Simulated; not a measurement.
# What biaxial strain +0.50 %, plane normal [001], relaxed out of plane does to HfN

The reference is HfN in the rock salt structure (space group Fm-3m, No. 225; a = 4.548 Å; relaxed with 0.1 eV smearing). Axes: x, y, z lie along the cube axes.

Now apply this change: biaxial strain +0.50 %, plane normal [001], relaxed out of plane (Cartesian); in-plane vectors clamped, the third vector and the atoms free.

All numbers come from PBE, without spin-orbit coupling. k-mesh 22×22×22 (Γ-centred); smearing 0.1 eV (Fermi–Dirac).

The volume per atom increases by 0.10 Å³, from 11.76 Å³ to 11.86 Å³ and the space group changes from Fm-3m (No. 225) to I4/mmm (No. 139). The shortest interatomic distance drops by 0.004 Å, from 2.274 Å to 2.270 Å and the energy increases by 1.2 meV/atom. The pressure (mean of the normal stresses, compression positive) goes from zero to -2.1 GPa and the band gap remains zero. The out-of-plane strain amounts to -0.19 % and the mean in-plane stress (compression positive) is -3.1 GPa.

Whether these cells are dynamically stable was not tested. All final runs are without spin polarisation. An odd electron count without spin: HfN.
